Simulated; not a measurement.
```xyz
32
Lattice="6.6059 0.0061 -0.0025 -3.2977 5.7117 0.0000 -0.0041 -0.0023 10.8099" Properties=species:S:1:pos:R:3 pbc="T T T"
Ga     0.0184     1.9145     0.0809
Ga    -0.0093     1.8986     5.3961
Ga    -1.6305     4.7704     0.0809
Ga    -1.6581     4.7544     5.3961
Ga     3.2847     1.8964     0.0311
Ga     3.3187     1.9160     5.1007
Ga     1.6358     4.7523     0.0311
Ga     1.6698     4.7719     5.1007
Ga     1.6302     0.9412     2.6924
Ga     1.5140     0.8741     8.2030
Ga    -0.0187     3.7971     2.6924
Ga    -0.1348     3.7300     8.2030
Ga     4.9679     0.9643     2.6064
Ga     5.1016     1.0415     8.3299
Ga     3.3190     3.8202     2.6064
Ga     3.4528     3.8974     8.3299
N      0.0145     1.9123     2.0403
N     -0.0017     1.9029     7.4619
N     -1.6343     4.7682     2.0403
N     -1.6506     4.7588     7.4619
N      3.2833     1.8956     2.0259
P      3.3036     1.9073     7.3770
N      1.6345     4.7515     2.0259
P      1.6548     4.7632     7.3770
N      1.6212     0.9360     4.6841
N      1.6177     0.9340    10.2075
N     -0.0276     3.7919     4.6841
N     -0.0311     3.7898    10.2075
N      4.9883     0.9761     4.5710
N      4.9732     0.9674    10.2895
N      3.3395     3.8320     4.5710
N      3.3244     3.8233    10.2895
```

The mixing enthalpy is taken against the end members in the wurtzite type (which need not be the stable form of GaP), relaxed in the same cell and mesh.

Level of theory: PBE (plane waves to 420 eV, PAW). Scalar-relativistic, without spin–orbit coupling; PBE gaps are too small against experiment. Its k-point mesh 4×4×2, Fermi–Dirac width 0.01 eV.

**Question.** Give the composition and order of this alloy cell, and its volume, bond lengths, mixing enthalpy and gap.

**Answer.** A 32-atom cell of Ga(N,P) started in the wurtzite structure, site fractions N 0.875, P 0.125, short-range order +0.05 in the first shell of the mixed sites (0 is random, a negative value favours unlike neighbours), space group Pm at the end.
The volume per atom is 12.75 Å³. The Ga–N bonds comes out as 1.998 Å on average, from 1.941 to 2.066 (56) and the Ga–P bonds is 2.231 Å on average, from 2.211 to 2.276 (8). The mixing enthalpy per site of the mixed sublattice comes out as 235 meV. The departure of the mean lattice parameter from Vegard's line comes out as under 0.15 %, inside the noise of the relaxations and the PBE gap over the mesh and listed points off it comes out as closed or nearly so.
